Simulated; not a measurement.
Phonon-limited resistivity of ScPd (Pm-3m) against temperature in μΩ·cm, PBEsol, DFPT electron-phonon coupling, linearised Boltzmann equation, harmonic crystal at a fixed cell.

```
T               ρ
-----  ----------
50 K         1.09
77 K         2.32
100 K        3.39
150 K        5.63
200 K  (withheld)
250 K        9.86
273 K        10.8
300 K  (withheld)
350 K        13.9
400 K        15.9
500 K        19.8
600 K  (withheld)
800 K        31.2
```

Q: Complete the blanks.

A: 
- 200 K, ρ: 7.78
- 300 K, ρ: 11.9
- 600 K, ρ: 23.7

A metal at this level (no band gap). Only scattering by harmonic phonons is included (no impurities, grain boundaries, electron-electron scattering or thermal expansion). Spin-orbit coupling is left out. The squared frequency of the phonon mode least converged on the k mesh is uncertain by 22 %. Halving the electron mesh (28x28x28) moves the resistivity by up to 2 %. Smearing 0.20 eV; phonons on a 4x4x4 q mesh, which this run doesn't test and which matters most at low temperature.

Formula and space group known from diffraction (Crystallography Open Database), not checked to be the room-temperature form: ScPd (Pm-3m).
